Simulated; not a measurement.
## Ca: response to strain

Start from Ca in the fcc (Cu type) structure (space group Fm-3m, No. 225; relaxed with 0.1 eV smearing).

```
CELL_PARAMETERS angstrom
      0.00000     2.72790     2.72790
      2.72790     0.00000     2.72790
      2.72790     2.72790     0.00000
ATOMIC_POSITIONS crystal
  Ca 0.00000 0.00000 0.00000
```

Cartesian axes are those of the cell as printed.

Strains are applied to the cell and any free atomic positions relax; under biaxial strain the out-of-plane vector relaxes too.

Calculations: PBEsol, scalar-relativistic without spin-orbit coupling.

Notes on the quantities. pressure: mean of the normal stresses, compression positive.

```tsv
variant	pressure	ratio −ε⊥/ε∥	shortest interatomic distance
base	0.0 GPa	–	3.858 Å
biaxial strain −2.50 %, plane normal [111], relaxed out of plane	0.8 GPa	(withheld)	3.761 Å
biaxial strain −1.67 %, plane normal [111], relaxed out of plane	(withheld)	0.36	(withheld)
biaxial strain −0.83 %, plane normal [111], relaxed out of plane	0.3 GPa	0.38	3.826 Å
biaxial strain −0.42 %, plane normal [111], relaxed out of plane	0.1 GPa	–	3.842 Å
biaxial strain +0.83 %, plane normal [111], relaxed out of plane	-0.2 GPa	0.36	3.861 Å
biaxial strain +1.25 %, plane normal [111], relaxed out of plane	-0.3 GPa	0.37	3.862 Å
biaxial strain +1.67 %, plane normal [111], relaxed out of plane	-0.5 GPa	0.38	(withheld)
biaxial strain +2.08 %, plane normal [111], relaxed out of plane	-0.6 GPa	0.38	3.864 Å
biaxial strain +2.50 %, plane normal [111], relaxed out of plane	-0.7 GPa	0.39	3.866 Å
```

Task: Complete the table.

Result: 
- biaxial strain −2.50 %, plane normal [111], relaxed out of plane, ratio −ε⊥/ε∥: 0.34
- biaxial strain −1.67 %, plane normal [111], relaxed out of plane, pressure: 0.5 GPa
- biaxial strain −1.67 %, plane normal [111], relaxed out of plane, shortest interatomic distance: 3.793 Å
- biaxial strain +1.67 %, plane normal [111], relaxed out of plane, shortest interatomic distance: 3.863 Å

Stability against distortions was not tested.
